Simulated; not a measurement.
Consider this model of amorphous Al₃₀O₃₃N₈.

```xyz
71
Lattice="9.5706 -0.2026 -0.0112 -0.2026 9.4219 0.2357 -0.0112 0.2357 9.3463" Properties=species:S:1:pos:R:3 pbc="T T T"
Al     1.7727     3.6560     8.8210
Al     8.5095     4.1464     0.8313
Al     5.0838     3.5041     2.1036
Al     9.3940     4.8550     7.0574
Al     7.4852     8.0167     5.0136
Al     2.0844     4.8455     1.9391
Al     7.0321     2.6164     8.6474
Al     4.7960     4.7270     4.8363
Al     3.2798     1.8782     5.4492
Al     5.0662     8.8172     0.4313
Al     5.3740     0.8176     4.0021
Al     6.6458     2.6902     5.9284
Al     5.1704     7.1961     6.8935
Al     1.5049     3.9372     5.1494
Al     0.2570     7.5406     9.3358
Al     5.0093     0.9666     7.3472
Al     7.4830     6.2667     8.0813
Al     0.5453     8.1463     6.6183
Al     7.9245     4.9489     4.1228
Al     7.6646     2.2004     2.8588
Al     0.6993     0.6442     3.8748
Al     9.4402     0.8315     0.9493
Al     7.6571     7.3190     1.8362
Al     4.9797     4.4635     8.5835
Al     3.1849     1.3218     2.1638
Al     2.8091     6.7160     4.5541
Al     9.0485     1.4529     5.8006
Al     5.3728     7.0476     3.4136
Al     2.4121     0.6599     8.6151
Al     2.4280     8.1604     1.9574
O      5.7045     3.2444     7.5044
O      1.5798     6.7595     1.2279
O      1.7408     7.6585     5.4792
O      5.6626     6.0424     8.2049
O      7.9915     2.0466     7.1186
O      1.6536     0.1219     2.4183
O      6.0192     3.7250     0.5943
O      9.3136     4.6257     5.2781
O      3.1878     3.1562     2.0448
O      1.3089     1.9147     9.3281
O      3.5504     7.4379     3.0757
O      4.6584     8.5655     7.9800
O      8.0668     4.4332     8.2696
O      7.8479     2.1254     4.6525
O      8.2723     2.2227     0.6235
O      0.8050     4.2466     0.8026
O      5.9537     8.6548     4.2507
O      8.8401     8.4642     0.9318
O      4.9851     5.0627     3.0373
O      1.2551     4.0522     7.1631
O      3.2421     1.4445     7.2954
O      8.1671     3.9621     2.6212
O      3.3994     3.6848     5.3018
O      5.9255     7.7483     1.5704
O      6.0510     1.0614     8.8379
O      1.9463     5.2148     3.7222
O      9.0256     1.0223     2.6643
O      8.1841     6.0454     0.6492
O      3.2963     4.4867     9.0178
O      1.1586     8.8075     8.2667
O      6.9431     7.3726     6.6151
O      3.5587     0.9379     3.8641
O      6.5257     4.3286     5.1507
N      7.5076     6.7093     3.6105
N      5.2744     1.4753     5.6677
N      1.2355     2.0624     5.0504
N      5.8452     1.9498     2.6667
N      3.5705     0.0254     0.7275
N      9.3245     6.6005     7.6370
N      4.4687     6.4528     5.3463
N      9.0082     9.0359     5.4882
```

These are PBE, scalar-relativistic without spin-orbit coupling (plane waves to 420 eV, PAW) values and carry that method's errors.

A CHGNet melt-quench gave the starting glass, which DFT then relaxed. O and N atoms were pushed apart under 1.9 Å during the dynamics, to hinder bonds among them. The hot cell started wider than the set density and was brought back towards it in steps. It is the lowest in DFT energy of 2 quenches. It is a model cell: composition and starting density were chosen by hand, and all elements were melted together. No dispersion term was used. A short ab initio anneal came between quench and relaxation. Its density started from a set value of 2.86 and ended at 2.86 g/cm³. The simulated quench (nominally 150 K/ps over its main leg) is rapid and tends to freeze in more defects than a deposited or slowly cooled glass has. A cell of this size samples the disorder only roughly. The volume was held where the preparation left it and the shape relaxed, at a PBE pressure of -2.7 GPa (tension). Stress components on the final sampling reach 2.7 GPa.

Neighbours within Al-Al 2.66 Å, Al-O 2.24 Å, Al-N 2.38 Å, O-O 1.58 Å, O-N 1.64 Å, N-N 1.70 Å count as bonded. Two cations that share two anions don't count as bonded, nor two that share one unless they lie closer than Al-Al 2.59 Å.

### Question
Give the coordination numbers, mean bond lengths and angles.

### Answer

```yaml
Mean coordination of Al by anions: 4.33 (22 with 4, 6 with 5, 2 with 6)
Mean coordination of O: 3.00 (2 with 2, 29 with 3, 2 with 4)
Mean coordination of N: 3.88 (1 with 3, 7 with 4)
Mean Al-O bond: 1.858 Å (spread 0.088 Å, 99 counted)
Mean Al-N bond: 1.912 Å (spread 0.098 Å, 31 counted)
Bond angle at Al: mean 107.9°, spread 21.1°
Bond angle at O: mean 117.8°, spread 19.9°
Bond angle at N: mean 109.5°, spread 17.0°
```

### Question
Which atoms depart from the most common coordination of their element?

### Answer
Al2 has 5 (O52 1.83 Å, O46 1.87 Å, O58 1.94 Å, O45 1.95 Å, O43 1.96 Å); Al7 has 6 (O45 1.81 Å, O55 1.85 Å, O31 1.86 Å, O35 1.89 Å, O43 2.12 Å, O37 2.13 Å); Al9 has 5 (O53 1.82 Å, O62 1.86 Å, O51 1.90 Å, N65 2.05 Å, N66 2.09 Å); Al12 has 5 (O63 1.82 Å, O44 1.84 Å, N65 1.85 Å, O35 1.91 Å, O31 1.92 Å); Al14 has 5 (N66 1.90 Å, O53 1.92 Å, O56 1.97 Å, O38 1.98 Å, O50 2.03 Å); Al15 has 5 (O32 1.88 Å, O60 1.89 Å, N69 1.91 Å, O48 1.94 Å, O58 2.07 Å); Al17 has 5 (O34 1.84 Å, O61 1.91 Å, N69 1.92 Å, O43 1.93 Å, O58 2.03 Å); Al28 has 6 (O41 1.89 Å, O47 1.90 Å, O54 2.05 Å, O49 2.06 Å, N64 2.17 Å, N70 2.22 Å); O33 has 2 (Al26 1.70 Å, Al18 1.72 Å); O43 has 4 (Al4 1.85 Å, Al17 1.93 Å, Al2 1.96 Å, Al7 2.12 Å); O58 has 4 (Al23 1.82 Å, Al2 1.94 Å, Al17 2.03 Å, Al15 2.07 Å); O59 has 2 (Al24 1.74 Å, Al1 1.75 Å); N67 has 3 (Al11 1.81 Å, Al3 1.82 Å, Al20 1.85 Å).

### Question
List the pairs of like atoms that count as bonded by the rules above.

### Answer
There are none by these rules.
